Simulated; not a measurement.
Consider a (001) superlattice of 6 layers of MgO and 6 of ZnO (both in the rock salt type), in-plane lattice that of ZnO strained by -2 %; the cell holds Mg6O12Zn6 (ZnO held in this type, which need not be the stable form). Offsets are the edge of ZnO less that of MgO.

Levels used, each named beside its values: PBE (plane waves to 420 eV, PAW); HSE06 (plane waves to 420 eV, PAW); HSE06 with spin-orbit coupling (plane waves to 420 eV, PAW). Geometries and values that name no level are of the first. Values not marked SOC have no spin–orbit coupling; PBE gaps are too small against experiment. Its k-point mesh 8×8×1, Fermi–Dirac width 0.01 eV. HSE06 ran on meshes of its own (6×6×1, 7×7×5); its edges and gaps are taken over the mesh and over extra points off it, mostly where PBE has its edges.

Predict its period, gap and band alignment.

The period is 26.11 Å and the in-plane lattice vector comes out as 3.001 Å. The strain of bulk ZnO held on this lattice, in plane and along the normal is -2.00 %, then +2.78 % and the PBE gap of the superlattice over the mesh and listed points off it is 1.22 eV. The HSE06 gap of the superlattice over the mesh and listed points off it comes out as 2.92 eV and the HSE06+SOC gap of the superlattice over the mesh and listed points off it comes out as 2.91 eV. The valence offset, ZnO less MgO (PBE) is +0.80 eV and the valence offset, ZnO less MgO (HSE06 edges on the PBE line-up) comes out as +0.74 eV.
